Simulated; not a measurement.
CoAs (space group Pnma, No. 62; non-magnetic; a cell from a computed database, its experimental status unchecked)

CoAs has the orthorhombic space group Pnma (No. 62), Pearson symbol oP8. Cell: a = 5.238 Å, b = 3.428 Å, c = 5.725 Å, α = β = γ = 90.00°. Co on 4c has 6 As at 2.278–2.474 Å. As on 4c is coordinated by 6 Co at 2.278–2.474 Å. (Neighbours: up to the widest gap in distance over summed covalent radii, below 1.35, at either atom; cation-cation and far metal-metal contacts left out.)

Calculations: DFT with PBEsol, PAW potentials and a 420 eV plane-wave cutoff, no SOC. Γ-centred 9×14×8 mesh, Fermi–Dirac width 0.05 eV.

```yaml
volume_per_atom: 12.85 Å³
density: 8.65 g/cm³
band_gap: zero
total_energy: -4953.373 eV/atom (σ→0; compares only within this code and set-up)
```

No phonon test of stability was made. Seeded moments were not kept for the base. All final runs are without spin polarisation.
